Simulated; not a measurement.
Starting geometry of a relaxation of a model of amorphous Ga24O39B2, as a machine-learned potential (CHGNet) left it. It is a model cell: composition and starting density were chosen by hand, and all elements were melted together.

```xyz
65
Lattice="9.3164 0.0000 0.0000 0.0000 9.3164 0.0000 0.0000 0.0000 9.3164" Properties=species:S:1:pos:R:3 pbc="T T T"
Ga     2.2454     8.1966     6.9693
Ga     1.4484     7.9448     3.3847
Ga     7.3890     7.5270     4.3248
Ga     0.1593     4.1487     7.5655
Ga     0.2112     6.2595     0.2908
Ga     0.1918     1.8650     3.6084
Ga     6.7170     1.6273     4.5831
Ga     2.8987     7.8420     0.4821
Ga     6.0282     3.0956     8.3419
Ga     4.8768     3.9134     3.4956
Ga     1.3704     3.1630     1.1514
Ga     7.0333     8.2157     0.0340
Ga     7.5475     1.3505     1.2245
Ga     1.9527     4.1923     4.4808
Ga     5.9746     5.6184     1.0388
Ga     4.7067     6.4397     7.7162
Ga     0.4313     0.8301     8.4898
Ga     4.2130     1.8874     1.1773
Ga     5.1836     0.1050     6.7691
Ga     0.1701     6.3870     5.7973
Ga     3.3132     0.9308     4.3220
Ga     6.6456     4.7114     6.0008
Ga     4.1156     6.7836     4.7950
Ga     4.9678     8.3199     2.3546
O      9.1135     7.1870     3.7936
O      6.0854     3.3540     4.8727
O      7.6211     6.2223     5.6637
O      1.0271     3.4299     3.0218
O      2.9517     6.7284     8.2703
O      1.4212     7.1700     1.5136
O      2.6694     2.7641     5.4313
O      0.6178     4.5613     5.6955
O      2.5901     0.7035     6.2360
O      0.1287     9.1368     6.7512
O      6.6435     8.9862     1.7243
O      3.4410     5.1306     3.8939
O      0.2056     6.1593     7.7144
O      3.0314     3.0511     0.4910
O      3.8573     0.0790     1.2096
O      4.6169     6.9311     1.1303
O      1.8541     8.9880     8.6531
O      1.4741     0.5524     3.5871
O      5.4783     4.9164     8.7052
O      4.9470     5.5196     6.1063
O      6.0404     2.3895     0.7599
O      1.2222     2.3802     7.4434
O      4.0572     2.2685     3.0586
O      7.5690     3.7234     7.3526
O      7.6828     6.5751     0.6267
O      8.7341     1.7464     5.3809
O      5.1369     1.7320     7.5419
O      0.4203     4.3980     0.1529
O      4.0877     7.9606     6.3046
O      0.2188     1.6966     0.9349
O      5.8832     7.9882     7.9472
O      7.7554     1.8025     3.0185
O      7.4954     9.1501     5.3118
O      6.1807     4.6587     2.5067
O      5.6977     7.2666     3.7765
O      5.1433     0.6606     4.8974
O      7.9094     0.4590     8.8499
O      3.3718     8.2039     3.5884
O      1.7966     7.2004     5.3974
B      2.1199     1.9860     6.4402
B      8.6493     0.4299     5.8681
```

The numbers are results of PBE, scalar-relativistic without spin-orbit coupling (plane waves to 420 eV, PAW), not measurements. Sampling: the zone centre alone; Fermi-Dirac width 0.02 eV; no spin polarisation. The cell may change its shape at fixed volume.

Cut-offs for bonds: Ga-Ga 2.68 Å, Ga-O 2.44 Å, Ga-B 2.27 Å, O-O 1.58 Å, O-B 1.80 Å, B-B 1.97 Å. Two cations that share two anions don't count as bonded, nor two that share one unless they lie closer than Ga-Ga 2.61 Å, Ga-B 2.20 Å, B-B 1.80 Å.

**Question.** What does the relaxation do?

**Answer.** The energy falls by 23 meV/atom in 29 steps, and the largest force component goes from 0.34 to 0.016 eV/Å. Self-consistency was reached. Stress components of up to 2.2 GPa stay. Mean coordination at one set of cut-offs (metal atoms count anions alone where O, N, F or Cl are present): Ga 4.62 to 4.58, O 3.00 to 2.97, B 3.00 to 3.00.

**Question.** Which 6 atoms move most, and how (Å, apart from the cell's own change and a common shift)?

**Answer.** 
```json
[
 {"atom": "O51", "dx": "0.70", "dy": "-0.16", "dz": "-0.63"},
 {"atom": "Ga19", "dx": "0.69", "dy": "-0.40", "dz": "0.18"},
 {"atom": "O60", "dx": "-0.10", "dy": "-0.02", "dz": "-0.80"},
 {"atom": "O40", "dx": "0.42", "dy": "0.05", "dz": "-0.14"},
 {"atom": "Ga8", "dx": "-0.16", "dy": "0.41", "dz": "-0.05"},
 {"atom": "O53", "dx": "0.24", "dy": "0.34", "dz": "-0.13"}
]
```
